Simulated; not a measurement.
**A constructed model of the (111) surface of germanium (in the relaxation 3 B–Ge bonds formed), (√3x√3)R30° B adatom at T4 (bottom of the slab: 3 H on 3 bottom sites)**

Level of theory: PBE (plane waves to 420 eV, PAW).

Set-up: 28 atoms, 13.7 Å thick at the start with caps and adatoms (thin: gaps and levels are the slab's own); mesh 5x5x1; 0.025 eV smearing; dipole correction on; 6 atoms held, the rest relaxed; held to the start's symmetry, so lower structures may exist; no spin (no spin-polarised run to compare, though such a face may carry moments), no spin-orbit, no U. The slab shows no gap on its mesh. In PBE it is, or lies within 0.01 eV a 1x1 cell of, the lowest of the 2 structures of its composition computed so far; subsurface sites and larger cells were not tried.

```json
{
 "work_function_of_the_top_face": "4.73 eV",
 "cost": "about 13 core-minutes (a rough figure)"
}
```
